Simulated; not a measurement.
# Amorphous In₂₄O₃₇Ca

Preparation: random packing, a CHGNet melt and quench, and a DFT relaxation. O atoms were pushed apart under 1.9 Å during the dynamics, to hinder bonds among them. The hot cell started wider than the set density and was brought back towards it in steps. It is the lowest in DFT energy of 2 quenches. It is a model cell: composition and starting density were chosen by hand, and all elements were melted together. No dispersion term was used.

Methods: PBE, scalar-relativistic without spin-orbit coupling; r2SCAN, scalar-relativistic without spin-orbit coupling; HSE06, scalar-relativistic without spin-orbit coupling. Geometry, pressure, stress and energy are those of the PBE run. Its sampling: a 2×2×2 Γ-centred mesh; Fermi-Dirac width 0.02 eV; no spin polarisation. Other functionals are single points at the zone centre (r2SCAN at 500 eV; exact exchange cut at the cell's faces), also without spin polarisation. At PBE the levels at the filled edge of the gap are localised (band-tail or defect states), and the nearest spread-out levels lie 0.7 eV apart at the zone centre. The lowest empty band disperses over the mesh by more than the gap itself, so the gap is a value of this cell and mesh.

The number of atoms in the cell is 62. The density (held, not predicted) is 6.40 g/cm³, the volume per atom is 14.18 Å^3 and the pressure on a 2×2×2 Γ-centred mesh comes out as 0.59 GPa. The largest force and stress component on that mesh (the relaxation ran on the zone centre alone) is 0.07 eV/Å and 0.7 GPa, the energy relative to bixbyite In2O3 + rock-salt CaO (lowest mix at this level among the phases computed, not always the ambient ones) comes out as 0.158 eV/atom and the level gap on a 2×2×2 Γ-centred mesh (PBE) comes out as 0.31 eV. The level gap at the zone centre (PBE) is 0.32 eV, the level gap at the zone centre (r2SCAN) is 0.71 eV and the level gap at the zone centre (HSE06) comes out as 1.65 eV.

Neighbours within In-In 3.12 Å, In-O 2.76 Å, In-Ca 3.50 Å, O-O 1.58 Å, O-Ca 2.90 Å, Ca-Ca 3.87 Å count as bonded. Two cations that share two anions don't count as bonded, nor two that share one unless they lie closer than In-In 3.04 Å, In-Ca 3.40 Å, Ca-Ca 3.77 Å.

- Mean coordination of In by anions = 5.46 (13 with 5, 11 with 6)
- Mean coordination of O = 3.70 (11 with 3, 26 with 4)
- Mean coordination of Ca by anions = 6.00 (1 with 6)
- Mean In-O bond = 2.207 Å (spread 0.116 Å, 131 counted)
- Mean O-Ca bond = 2.382 Å (spread 0.098 Å, 6 counted)

Its density started from a set value of 6.40 g/cm³. The quench (nominally 330 K/ps over its main leg) was far faster than any real one, so the model tends to hold more defects than a real film. A cell of this size samples the disorder only roughly. The volume was held where the preparation left it and the shape relaxed, at a PBE pressure of 0.6 GPa. Stress components on the final sampling reach 0.7 GPa.
